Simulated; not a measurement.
## rock-salt LiF (1 1 0) on germanium (1 1 0) (film strained to the substrate, started from cuts of the bulks and a machine-learned relaxation; nearly gapless at this level, with 0.03 eV by band count on the k-point mesh; slabs Ge16 and F16Li16, both on their formulas)

A periodic stack without vacuum, rock-salt LiF (1 1 0) on germanium (1 1 0) (film strained to the substrate, started from cuts of the bulks and a machine-learned relaxation; nearly gapless at this level, with 0.03 eV by band count on the k-point mesh): substrate slab Ge16, film F16Li16, surface cells [[0, -1], [1, -1]] and [[1, 0], [1, 2]], film strained by +0.1 and +0.1 %, outermost planes Ge/Ge and FLi/FLi as cut.

The start was prepared with a machine-learned potential, and the result is one local minimum, with the in-plane cell held and forces under 0.04 eV/Å; the film keeps its rock-salt order.

Calculation: PBE (plane waves to 420 eV, PAW). Spin–orbit coupling is left out; PBE gaps are too small against experiment. Its k-point mesh 7×4×1, Fermi–Dirac width 0.05 eV.

- interface area: 23.5 Å²
- period: 29.86 Å
- heights between the nearest atoms of the two slabs at the two interfaces: 2.49 and 2.49 Å
- Ge–Li contacts across the interfaces within 1.22 times the sum of covalent radii: 2, mean 2.91 Å
- spin-polarised check at this geometry: falls back to no moment

```
CELL_PARAMETERS angstrom
      4.07150    -0.00040    -0.10797
      4.07101     5.75946    -0.14812
      0.89098     1.70845    29.83387
ATOMIC_POSITIONS crystal
  Ge 0.27411 0.38755 0.11383
  Ge 0.52281 0.63879 0.11491
  Ge 0.18492 0.97770 0.06128
  Ge 0.46081 0.20282 0.03846
  Ge 0.30213 0.35859 0.25156
  Ge 0.55211 0.60856 0.25193
  Ge 0.28487 0.87652 0.18347
  Ge 0.53399 0.12737 0.18308
  Ge 0.33542 0.32386 0.38825
  Ge 0.58476 0.57443 0.38871
  Ge 0.31938 0.84093 0.32019
  Ge 0.56913 0.09105 0.31985
  Ge 0.29417 0.36207 0.51058
  Ge 0.57857 0.57592 0.53343
  Ge 0.36162 0.79899 0.45794
  Ge 0.60940 0.05104 0.45686
  F  0.39780 0.26074 0.61691
  F  0.89567 0.76245 0.61982
  F  0.15740 0.00064 0.66423
  F  0.66024 0.49787 0.66455
  F  0.92277 0.73557 0.71428
  F  0.42274 0.23557 0.71343
  F  0.68522 0.47272 0.76153
  F  0.18468 0.97327 0.76167
  F  0.44737 0.21024 0.80995
  F  0.94678 0.71086 0.81022
  F  0.20883 0.94844 0.85830
  F  0.70866 0.44860 0.85736
  F  0.96871 0.68862 0.90753
  F  0.47198 0.18532 0.90712
  F  0.73012 0.42683 0.95173
  F  0.23264 0.92409 0.95498
  Li 0.65989 0.99986 0.66179
  Li 0.15911 0.50067 0.66171
  Li 0.89940 0.26149 0.62320
  Li 0.40306 0.75881 0.62265
  Li 0.18454 0.47336 0.76076
  Li 0.68487 0.97302 0.76077
  Li 0.42321 0.73511 0.71508
  Li 0.92332 0.23514 0.71510
  Li 0.70850 0.94871 0.85660
  Li 0.20871 0.44868 0.85651
  Li 0.94722 0.21054 0.81086
  Li 0.44766 0.71009 0.81091
  Li 0.22981 0.42509 0.94896
  Li 0.72802 0.92775 0.94858
  Li 0.46987 0.68647 0.90990
  Li 0.96957 0.18679 0.90993
```
